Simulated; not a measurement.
Output of an unnamed-code run (abridged):

```
Pseudopotentials: kind: paw
Pseudopotential: Sr, paw, valence charge 10
Pseudopotential: Ir, paw, valence charge 17
Crystal: 6 atoms, lattice volume = 111.828 Å³
Basis set: ecut = 420 eV, 2133 PW (Γ)
Bands: 53, of which v1, the nominal top of the filled ones, is band 44 counted from 1 (43 counted from 0)
Symmetry: 48 space group operations
Space group: Fd-3m (ITA 227), of the structure as read, at distance tolerance 4.8e-5 Å
k-points: 35 of 729
PAW frozen core: Sr, regenerated for the run's functional, and the local potential with it
PAW frozen core: Ir, regenerated for the run's functional, and the local potential with it
Initial density: superposition of atomic densities (chi_scale 0.1, normalization cell, long waves kept (reshape's long-wave potential 0.00 eV rms))
Initial wavefunctions: pseudopotential atomic-orbital guess
Eigensolver: davidson
Functional: x = slater, c = lda
SCF iter   1: F=—  HF=-53554.915057 eV  |F-HF|=—  |Δ(HF+E_count)|=         —  Δρ=1.18e-1  dr2=3.62e1  ethr=3.10e-3  ⟨swp⟩=9.7  Hψ=8756  notcnv=0
all-band conjugate gradients solve this SCF's bands
preconditioner: auto → Kerker (q_TF=auto, 2.621 Å⁻¹)
SCF iter   2: F=—  HF=-53550.293769 eV  |F-HF|=—  |Δ(HF+E_count)|=    4.62e0  Δρ=5.43e-2  dr2=8.46e0  ethr=3.10e-3  ⟨swp⟩=3.0  Hψ=3230  notcnv=0  defer=61
SCF iter   3: F=—  HF=-53548.712823 eV  |F-HF|=—  |Δ(HF+E_count)|=    1.58e0  Δρ=1.22e-2  dr2=5.41e-1  ethr=3.10e-3  ⟨swp⟩=4.1  Hψ=4325  notcnv=0  defer=61
SCF iter   4: F=—  HF=-53548.560265 eV  |F-HF|=—  |Δ(HF+E_count)|=   1.53e-1  Δρ=3.51e-3  dr2=1.11e-2  ethr=6.15e-4  ⟨swp⟩=3.3  Hψ=2991  notcnv=0  defer=70
SCF iter   5: F=—  HF=-53548.557625 eV  |F-HF|=—  |Δ(HF+E_count)|=   2.64e-3  Δρ=7.66e-4  dr2=1.93e-3  ethr=1.26e-5  ⟨swp⟩=2.0  Hψ=2728  notcnv=0  defer=70
SCF iter   6: F=—  HF=-53548.557159 eV  |F-HF|=—  |Δ(HF+E_count)|=   4.65e-4  Δρ=1.80e-4  dr2=6.71e-5  ethr=2.20e-6  ⟨swp⟩=2.0  Hψ=2505  notcnv=0  defer=70
SCF iter   7: F=—  HF=-53548.557147 eV  |F-HF|=—  |Δ(HF+E_count)|=   1.17e-5  Δρ=4.31e-5  dr2=2.65e-6  ethr=7.62e-8  ⟨swp⟩=2.1  Hψ=2627  notcnv=0  defer=70
SCF iter   8: F=—  HF=-53548.557147 eV  |F-HF|=—  |Δ(HF+E_count)|=   1.00e-7  Δρ=8.65e-6  dr2=1.01e-7  ethr=3.01e-9  ⟨swp⟩=2.1  Hψ=2673  notcnv=0  defer=70
SCF iter   9: F=-53548.557147 eV  HF=-53548.557147 eV  |F-HF|=2.96e-9  |Δ(HF+E_count)|=   1.65e-8  Δρ=1.80e-6  dr2=5.35e-9  ethr=1.14e-10  ⟨swp⟩=13.3  Hψ=8399  notcnv=0
SCF 1 converged in 9 iterations: F = -53548.557147 eV  dr2 = 5.35e-9
SCF converged after 9 iterations
Free energy (F): -53548.557147 eV
Harris-Foulkes:  -53548.557147 eV  (|F-HF|=2.96e-9)
Internal energy: -53548.495086 eV  (E = F + TS)
E sigma→0 (E₀):  -53548.526117 eV
Entropy (-TS):   -0.062062 eV (-10.344 meV/atom)
Fermi energy:    17.107878 eV
--- Per-component energies (eV) ---
  E_band       = -822.407933
  E_kinetic    = 2637.836876
  E_local      = -7821.014807  (includes V_loc(G=0)·N_el)
  E_nonlocal   = 1265.316446
  E_hartree    = 2837.236018
  E_xc         = -1266.208041
  E_vxc        = -1341.095197  (∫ρ·V_xc dr)
  E_paw        = -41162.875874  (= ΣΔE_a)
  E_vpaw       = -1237.929233  (= ΣTr[D̂ρ^β])
  E_aug_tail   = 0.001256  (compensation charges beyond the density's cutoff)
  E_ewald      = -10041.021963
  E_core_change = 2.235002  (= ΣΔE_core)
  E_smearing   = -0.062062  (= −TS)
  E_closure    = 0.000000  (closes the sum)
  Σ components = -53548.557147   (vs F -53548.557147, Δ=0.00e0)
--- Forces (eV/Å), atoms counted from 1 ---
  atom   1  Sr    -0.00000000     0.00000000    -0.00000000
   [... zero for the other atoms too ...]
  max |Σ_I F_I| component: 2.31e-17 eV/Å
--- Stress (GPa, compression-positive) ---
       -4.358223      -0.000000      -0.000000
       -0.000000      -4.358223       0.000000
        0.000000      -0.000000      -4.358223
  P = ⅓ Tr σ = -4.3582 GPa (-43.582 kbar)
  The stress holds the Pulay correction. Without it, at fixed plane waves, as pw.x and ABINIT print it: P = -4.3873 GPa
--- Band table (eV; the first three rows and the last of 35) ---
  k-point 0: bands = ["-74.6013", "-74.5546", "-74.5546", "-74.5546", "-32.0138", "-31.5286", "-31.5286", "-31.5286", "-31.2708", "-31.2708", "-31.1267", "-31.1267", "-31.1267", "-31.0322", "-31.0322", "-31.0322", "-16.7317", "-16.4982", "0.8066", [...]
  k-point 1: bands = ["-74.6003", "-74.5556", "-74.5546", "-74.5546", "-32.0007", "-31.5309", "-31.5240", "-31.5240", "-31.2678", "-31.2678", "-31.1388", "-31.1284", "-31.1284", "-31.0385", "-31.0385", "-31.0322", "-16.7260", "-16.5036", "0.8015", [...]
  k-point 2: bands = ["-74.5974", "-74.5585", "-74.5546", "-74.5546", "-31.9651", "-31.5381", "-31.5120", "-31.5120", "-31.2585", "-31.2585", "-31.1705", "-31.1345", "-31.1345", "-31.0546", "-31.0546", "-31.0322", "-16.7105", "-16.5184", "0.7893", [...]
  k-point 34: bands = ["-74.5811", "-74.5749", "-74.5546", "-74.5546", "-31.7684", "-31.6932", "-31.4472", "-31.4422", "-31.2504", "-31.2439", "-31.2031", "-31.1796", "-31.1322", "-31.1168", "-31.0883", "-31.0755", "-16.6284", "-16.5985", "0.6408", [...]
```

The structure:

```
CELL_PARAMETERS angstrom
      0.00000     3.82390     3.82390
      3.82390     0.00000     3.82390
      3.82390     3.82390     0.00000
ATOMIC_POSITIONS crystal
  Sr 0.25000 0.25000 0.25000
  Sr 0.00000 0.00000 0.00000
  Ir 0.62500 0.12500 0.62500
  Ir 0.62500 0.62500 0.62500
  Ir 0.12500 0.62500 0.62500
  Ir 0.62500 0.62500 0.12500
```

Question: Reconstruct the input of this run.

Answer: Other spellings and defaults could give the same log, and not every line can be read from it. The input that was run (DFT, LDA (PW92), plane waves, PAW files made with PBE):

Unnamed-code input:
```yaml
# SrIr2
crystal:
  lattice:
    - [0.000000, 3.823900, 3.823900]
    - [3.823900, 0.000000, 3.823900]
    - [3.823900, 3.823900, 0.000000]
  atoms:
    - { symbol: Sr, position: [0.250000, 0.250000, 0.250000] }
    - { symbol: Sr, position: [0.000000, 0.000000, 0.000000] }
    - { symbol: Ir, position: [0.625000, 0.125000, 0.625000] }
    - { symbol: Ir, position: [0.625000, 0.625000, 0.625000] }
    - { symbol: Ir, position: [0.125000, 0.625000, 0.625000] }
    - { symbol: Ir, position: [0.625000, 0.625000, 0.125000] }
basis:
  ecutwfc: 420.0
kpoints:
  mp_grid:
    grid: [9, 9, 9]
hamiltonian:
  xc: lda
  pseudopotentials:
    paw: { folder: ./paw }
    kind: paw
scf:
  occupations:
    method: gaussian
    width: 0.136
output:
  forces: true
  eigenvalues: true
  stress: true
```

The starting cell comes from a database of computed structures (which also holds hypothetical and non-ambient phases and stackings), without a prior relaxation at this level. Its lattice was rescaled by a random factor within 2.5 % of one. Spin-orbit coupling is off. Spin polarisation is off. With a pressure of about -4 GPa the cell is away from its equilibrium volume at this level. The unnamed code's pressure includes its estimate of the finite-basis (Pulay) stress.

The unnamed code is an electronic-structure program.
